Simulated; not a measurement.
AlB2-type NbAu₂ was calculated with PBE (PAW).

Settings: plane-wave cutoff 500 eV, no spin polarisation, scalar-relativistic PAW data made under PBE.

Computed at the level's own relaxed cell.

### Question
Predict the equilibrium volume per atom, lattice constant a and lattice parameter c.

### Answer

- equilibrium volume per atom: 17.55 Å³/atom
- lattice constant a: 4.688 Å
- lattice parameter c: 2.765 Å

Spin–orbit coupling is not included; it can shift volumes and moduli of such heavy elements.

The program is a quantum-chemistry and plane-wave code.
